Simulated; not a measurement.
Pressure series in MgB2

Take MgB2 (space group P6/mmm, No. 191) as the base.

MgB2 is taken in the hexagonal space group P6/mmm (No. 191), Pearson symbol hP3. Cell: a = 3.063 Å, b = 3.063 Å, c = 3.500 Å, α = 90.00°, β = 90.00°, γ = 120.00°. Mg on 1a is coordinated by 12 B at 2.488 Å. B on 2d sees 3 B at 1.769 Å and 6 Mg at 2.488 Å. (Neighbours: up to the widest gap in distance over summed covalent radii, below 1.35, at either atom; cation-cation and far metal-metal contacts left out.)

Cell and atoms are relaxed at each pressure.

Level of theory: PBEsol (PAW, no spin-orbit coupling).

Notes on the quantities. enthalpy: H = E + PV relative to the base's energy.

```
change                  enthalpy  c/a ratio  lattice parameter a
-----------------  -------------  ---------  -------------------
base                           –      1.143              3.063 Å
pressure −2 GPa    -0.12 eV/atom          …                    …
pressure −1 GPa    -0.06 eV/atom      1.144              3.069 Å
pressure 0.9 GPa   +0.05 eV/atom      1.141              3.058 Å
pressure 2.1 GPa   +0.12 eV/atom      1.139              3.052 Å
pressure 4.5 GPa   +0.26 eV/atom      1.135              3.040 Å
pressure 9 GPa     +0.52 eV/atom      1.128              3.020 Å
pressure 15 GPa    +0.85 eV/atom      1.120              2.995 Å
pressure 22.5 GPa  +1.25 eV/atom      1.111              2.968 Å
pressure 30 GPa    +1.63 eV/atom      1.102              2.944 Å
```

Fill in the withheld entries from the trend.


- pressure −2 GPa, c/a ratio: 1.146
- pressure −2 GPa, lattice parameter a: 3.074 Å

Load acts through the strain it causes; cell and atoms are relaxed under it. No phonon test of stability was made. Competing high-pressure phases were not computed. The final runs are not spin-polarised.
